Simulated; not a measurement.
The reference is Ag in the fcc (Cu type) structure (space group Fm-3m, No. 225; a = 4.148 Å; relaxed with 0.1 eV smearing). Axes: x, y, z lie along the cube axes.

Level of theory: PBE, without spin-orbit coupling.

Now apply this change: tensile biaxial strain of 1.56 % in the plane normal to [110], as in epitaxy on a mismatched substrate; the out-of-plane cell vector and the atoms relax.

**Question.** What happens to the in-plane stress and ratio −ε⊥/ε∥?

**Answer.** The mean in-plane stress (compression positive) is -2.0 GPa; the ratio −ε⊥/ε∥ amounts to 0.96.

A biaxial case was relaxed in a doubled cell and then solved in the primitive one. No phonon test of stability was made.
